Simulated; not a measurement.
# AlN under a change: biaxial strain +3.00 %, plane normal [001], relaxed out of plane

The parent structure is AlN in the zinc blende structure (space group F-43m, No. 216; a = 4.370 Å). Axes: x, y, z lie along the cube axes.

Now apply this change: tensile biaxial strain of 3.00 % in the plane normal to [001], as in epitaxy on a mismatched substrate; the out-of-plane cell vector and the atoms relax.

Level of theory: r2SCAN, PAW, 500 eV (no SOC). Settings: 13×13×13 k-points, 0.05 eV Fermi–Dirac smearing.

| quantity | base | changed | shift |
|---|---|---|---|
| space group | F-43m (No. 216) | I-4m2 (No. 119) | – |
| energy relative to the base (free energy F) | 0 meV/atom | +16 meV/atom | +16 meV/atom |
| pressure (mean of the normal stresses, compression positive) | 0.01 GPa | -5.25 GPa | -5.251 GPa |
| band gap | 3.94 eV | 3.60 eV | -0.34 eV |
| gap character | – | indirect, Γ → M | – |
| electron mass | 0.51 mₑ along k, 0.33 mₑ across (at X) | 0.46 mₑ along k, 0.36 mₑ across (at M) | – |
| hole mass | – | 0.32 mₑ out of plane, 1.4 mₑ in plane (at Γ) | – |
| valence-band top at Γ (three highest levels, from the VBM) | – | 0.00, -0.24, -0.24 eV | – |
| out-of-plane strain | – | -3.40 % | – |
| ratio −ε⊥/ε∥ | – | 1.13 | – |
| mean in-plane stress (compression positive) | – | -7.9 GPa | – |

Final structure (turned so that z lies along the plane normal):

```xyz
2
Lattice="3.1826 0.0000 0.0000 0.0000 3.1826 0.0000 1.5913 -1.5913 2.1106" Properties=species:S:1:pos:R:3 pbc="T T T"
Al     0.0000     0.0000     0.0000
N      3.1826     1.5913     1.0553
```

Cost of the whole job for the changed cell (relaxation, final SCF and bands): about 40 core-seconds (a rough figure).

Masses are band curvatures over ±0.01 Å⁻¹ around the edge. Along k means along the line from Γ to the band edge. Stability against distortions was not tested. This is not the structure that AlN has at room temperature and ambient pressure. k-point labels follow each cell's own Brillouin zone.
